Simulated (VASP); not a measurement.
**TiSe2: stress against strain**

TiSe2 (1T layered, P-3m1, 23.732 Å³/atom and stress up to 0.12 GPa in the relaxed cell, c along z) under an equal strain ε along x and y, with z held. PBE in VASP (plane waves, PAW), 480 eV, 14×14×8 Γ-centred mesh, Methfessel-Paxton smearing 0.10 eV; ions are relaxed, or left where forces stay under 0.02 eV/Å, within the symmetry of each cell. Against the start cell, which lies near the measured one, the relaxed cell differs by 9.2 % in volume and 9.1 % in c; the values below rest on it. Stress is positive for a compressed cell.

Here s stands for strain and y for stress xx.

| strain (%) | stress xx (GPa) |
|---|---|
| -3.00 | ? |
| -1.50 | 1.77 |
| -1.00 | 1.13 |
| -0.50 | 0.56 |
| 0.00 | 0.05 |
| 0.50 | -0.49 |
| 1.00 | -0.98 |

The 6 complete rows are fitted with a straight line, y against s. Means: s -0.25000, y 0.340. About the means, the sum of products is -4.7800 and the sum of squares of s is 4.3750; the slope is their ratio. Least squares gives y = 0.067 - 1.0926·s. Residuals (row less fit): 0.064, -0.030, -0.053, -0.017, -0.011, 0.046; standard error 0.051 (degrees of freedom: 4). The slope gives the elastic constants C11 + C12 = about 110 GPa.

Q: What does the fit predict for y at s = -3.00, and how far is the calculated value from it?

A: y = 0.067 - 1.0926 × (-3.0) = 3.345 GPa. The calculation gives 3.95 GPa, 0.605 GPa above the prediction (12.3 % of the range of y in the table). The row lies outside the fitted rows, so this is an extrapolation. From the scatter of the fitted rows alone, a prediction at this place has a standard error of 0.086 GPa, so the miss is 7.0 times that.

A polynomial of degree 2 through the 11 other runs of the series gives 3.83 there, so most of the miss is curvature that the fit leaves out. In a metal these values are sensitive to mesh and smearing; energies are taken to zero smearing, stresses follow the free energy. The runs aren't spin-polarised. For TiSe2: without a dispersion term in the relaxation, distances and binding between the weakly bound layers, chains or molecules are unreliable, and so is what depends on them. Rows are the converged runs of the series near zero and its far end, less any whose ions stayed unrelaxed beside relaxed ones; series whose fitted rows scatter by over a few per cent of the range, as at a crossing or softening among them, aren't shown in this form. Most that stay on the fit to the last digits aren't either.
